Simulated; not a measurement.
Consider the energy of one form of SnS over another. The value is E(A) − E(B), in meV per atom.

A: SnS (Cmcm), 4 atoms in the cell; the high-temperature form, held here in its high symmetry (without thermal motion it is a saddle that distorts towards Pnma, not a minimum), k-point mesh 10×8×10 on the run's own vectors.
```
CELL_PARAMETERS angstrom
      4.05477     0.00000     0.00000
      0.00000     0.00000    -4.06089
     -2.02739     5.67324     0.00000
ATOMIC_POSITIONS crystal
  Sn 0.12316 0.25000 0.24631
  Sn 0.87684 0.75000 0.75369
  S  0.35215 0.25000 0.70429
  S  0.64785 0.75000 0.29571
```

B: SnS (Pnma), 8 atoms in the cell, k-point mesh 8×8×4 on the run's own vectors.
```
CELL_PARAMETERS angstrom
      0.00000     3.99891     0.00000
      0.00000     0.00000     4.26490
     11.14578     0.00000     0.00000
ATOMIC_POSITIONS crystal
  S  0.25000 0.47492 0.85298
  S  0.75000 0.52508 0.14702
  S  0.75000 0.97492 0.64702
  S  0.25000 0.02508 0.35298
  Sn 0.25000 0.11278 0.11825
  Sn 0.75000 0.88722 0.88175
  Sn 0.75000 0.61278 0.38175
  Sn 0.25000 0.38722 0.61825
```

Computed with an electronic-structure code (plane waves, PAW), the program's default PAW set, cutoff 420 eV. The structures are at rest with PBE+D3(BJ); other levels are single points on them. HSE06 runs on coarser k-point meshes, mended by the PBE difference between the two meshes. Neutral cells; Fermi-Dirac smearing of at most 0.05 eV in the solids, energies taken to zero width. The lattices are those relaxed with PBE+D3(BJ), so at other levels the solids can be strained, which adds to the spread. A dispersion term (D3(BJ), or D4 for r2SCAN) was computed beside these levels and is taken off wherever the name lacks it. No zero-point or thermal terms. Cells are local rest points, mostly with their start's symmetry. Spin-orbit coupling is left out.

Task: Give the value at the level HSE06.

Result: 23 meV/atom for A less B, so SnS (Pnma) (B) lies lower.

Task: List the value at the remaining levels and say how far they part.

Result: 
```tsv
Level	value (meV/atom)	less HSE06
PBE+D3(BJ)	10	-13
```

The levels shown span 13 meV/atom, from PBE+D3(BJ) (10) to HSE06 (23).

The program is an electronic-structure code.
